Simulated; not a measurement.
Convergence series on a (110) slab of PtAl2 (cut from a parent of space group no. 225; 24 atoms in the cell)

```yaml
crystal:
  lattice:
    - [5.93069, 0.00000, 0.00000]
    - [0.00000, 8.38725, 0.00000]
    - [0.00000, 0.00000, 20.26850]
  atoms:
    - { symbol: Al, position: [0.25000, 0.87500, 0.44845] }
    - { symbol: Al, position: [0.25000, 0.62500, 0.34536] }
    - { symbol: Al, position: [0.75000, 0.62500, 0.34536] }
    - { symbol: Al, position: [0.75000, 0.87500, 0.44845] }
    - { symbol: Al, position: [0.75000, 0.12500, 0.34536] }
    - { symbol: Al, position: [0.75000, 0.37500, 0.44845] }
    - { symbol: Al, position: [0.25000, 0.37500, 0.44845] }
    - { symbol: Al, position: [0.25000, 0.12500, 0.34536] }
    - { symbol: Al, position: [0.25000, 0.37500, 0.65464] }
    - { symbol: Al, position: [0.25000, 0.12500, 0.55155] }
    - { symbol: Al, position: [0.75000, 0.12500, 0.55155] }
    - { symbol: Al, position: [0.75000, 0.37500, 0.65464] }
    - { symbol: Al, position: [0.75000, 0.62500, 0.55155] }
    - { symbol: Al, position: [0.75000, 0.87500, 0.65464] }
    - { symbol: Al, position: [0.25000, 0.87500, 0.65464] }
    - { symbol: Al, position: [0.25000, 0.62500, 0.55155] }
    - { symbol: Pt, position: [0.00000, 0.62500, 0.44845] }
    - { symbol: Pt, position: [0.50000, 0.37500, 0.34536] }
    - { symbol: Pt, position: [0.50000, 0.87500, 0.34536] }
    - { symbol: Pt, position: [0.00000, 0.12500, 0.44845] }
    - { symbol: Pt, position: [0.00000, 0.12500, 0.65464] }
    - { symbol: Pt, position: [0.50000, 0.87500, 0.55155] }
    - { symbol: Pt, position: [0.50000, 0.37500, 0.55155] }
    - { symbol: Pt, position: [0.00000, 0.62500, 0.65464] }
```

Method: PBE, PAW files (plane waves).

The starting cell has typed, rounded lattice constants, without a prior relaxation at this level. The slab is cut from that crystal, and its faces are unrelaxed. Its lattice was rescaled in the plane by a random factor within 2.5 % of one. Spin polarisation is off. Without a gap this mesh is coarse (it stands for a supercell whose shortest in-plane vector is 18 Å).

Held fixed: kpoints.mp_grid.grid = 3 3 1; hamiltonian.xc = pbe; hamiltonian.pseudopotentials = {kind: paw} (the program's default PAW files); scf.occupations.method = cold; scf.occupations.width = 0.136 eV.

One setting was refined from run 1 to run 12; energies are per atom, relative to the last run.

| run | ΔF (meV/atom) | largest force (eV/Å) | plane waves | iterations |
|---|---|---|---|---|
| 1 | 8821.4 | 1.068 | 5055 | 12 |
| 2 | 2264.3 | 0.579 | 6915 | 11 |
| 3 | 506.6 | 0.592 | 9103 | 11 |
| 4 | 70.2 | 0.457 | 11647 | 11 |
| 5 | 9.9 | 0.496 | 14061 | 11 |
| 6 | 2.2 | 0.499 | 17009 | 11 |
| 7 | 1.13 | 0.499 | 19589 | 11 |
| 8 | 0.41 | 0.499 | 24431 | 11 |
| 9 | 0.19 | 0.499 | 29189 | 11 |
| 10 | 0.10 | 0.499 | 36141 | 11 |
| 11 | 0.04 | 0.500 | 45671 | 11 |
| 12 | 0.00 | 0.500 | 55693 | 12 |

Task: Which keyword was swept?

Result: basis.ecutwfc (in a fixed cell, the number of plane waves grows with this cutoff), over 170 eV, 210 eV, 250 eV, 295 eV, 335 eV, 380 eV, 420 eV, 485 eV, 545 eV, 630 eV, 735 eV, 840 eV.

Keys are those of the program.
